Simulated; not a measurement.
For TePt (model structure, within 0.1 Å of Pm-3m, No. 221, 4 atoms in the cell), LDA (plane waves, PAW) gives:

| Item | Result |
|---|---|
| bulk modulus B0 | 157 GPa |
| cohesive energy | 5.03 eV/atom |

Question: What does r²SCAN (PAW) give for the same quantities?

Answer: 
- bulk modulus: 133 GPa (decreases by 15 %)
- cohesive energy: 3.71 eV/atom (falls by 1.32 eV/atom)

Changes are worked out from the printed values.

Unless a cell is named, each level is at its own relaxed cell (LDA 19.17, r²SCAN 20.13 Å³/atom).

Levels without +SOC leave out spin–orbit coupling, which shifts energies and cells of such heavy elements.

Caveats: the bulk modulus is −V dP/dV from two relaxed cells at ±2 % in volume (LDA, r²SCAN). The cohesive energies use a free Pt atom set up with a moment of 2 μB in LDA but with none in r²SCAN, while the real atom is a triplet (5d⁹6s¹), so part of their difference can come from the atom's state. The program's density-functional and Hartree–Fock values are scalar-relativistic unless marked +SOC, with PAW data made under PBE.

A model structure was made by putting elements into a prototype or built by hand; it is no filed structure, need not be a known phase, and can be a saddle point held by its symmetry.
